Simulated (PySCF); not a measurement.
PySCF 2.14.0, PBE/def2-svp, df: Cd(OMe)2(OH2)2 (C[O][Cd](<-[OH2])(<-[OH2])[O]C), 17 atoms. The geometry is a generated start, not checked to be a minimum at this level.

- task = energy
- method = pbe
- basis = def2-svp
- two-electron scheme = density fitting
- mol.max_memory = 3000 MB
- mf.max_cycle = 100
- mf.conv_tol = 1e-09 (default)
- mf.grids.level = 3 (default)
- effective core potentials = those of the basis set, past Kr
- basis functions = 165
- grid points = 205040

```xyz
17

Cd    -0.4367     0.5976     0.5942
O     -1.3764    -0.8517    -0.3946
C     -2.7503    -1.1035    -0.3646
H     -3.3493    -0.2486    -0.7125
H     -2.9368    -1.9448    -1.0441
H     -3.1000    -1.3932     0.6398
O      1.5843     0.5221     0.1162
C      1.8728    -0.0319    -1.1369
H      1.5393     0.6231    -1.9555
H      2.9615    -0.1524    -1.2170
H      1.4030    -1.0187    -1.2657
O      0.4598     2.8963     0.2958
H      1.1624     2.2231     0.1089
H      0.8035     3.4414     1.0102
O      0.5791    -1.0093     2.1017
H      1.3019    -0.7041     1.5074
H      0.2818    -1.8454     1.7166
```

Charge 0 and multiplicity 1 are set for this test and not shown to be the ground state.

With the defaults (mf.DIIS = CDIIS, mf.diis = true, mf.diis_space = 8, mf.init_guess = minao, mf.diis_damp = 0, mf.damp = 0, mf.diis_start_cycle = 1, mf.level_shift = 0) it converges in 16 Fock builds. One run each on 2 threads, 1 BLAS thread, with these changes:
- mf.init_guess = atom
- mf.diis = false
- mf.init_guess = 1e
- mf.diis_space = 5
- mf.level_shift = 0.3 Hartree
- mf.diis_damp = 0.3
- mf.damp = 0.3, mf.diis_start_cycle = 4
- mf.DIIS = EDIIS
- mf.level_shift = 0.1 Hartree

Problem. Name the settings that don't reach the solution of the defaults.

Solution. No convergence: mf.DIIS = EDIIS; mf.diis = false (the run ends without SCF convergence in 100 cycles). The rest reach the solution of the defaults.

```csv
setting,Fock builds,end
mf.diis_damp = 0.3,15,same solution
the defaults,16,same solution
mf.init_guess = atom,16,same solution
mf.level_shift = 0.1 Hartree,18,same solution
mf.diis_space = 5,19,same solution
"mf.damp = 0.3, mf.diis_start_cycle = 4",26,same solution
mf.init_guess = 1e,26,same solution
mf.level_shift = 0.3 Hartree,32,same solution
mf.DIIS = EDIIS,101,no convergence
mf.diis = false,101,no convergence
```
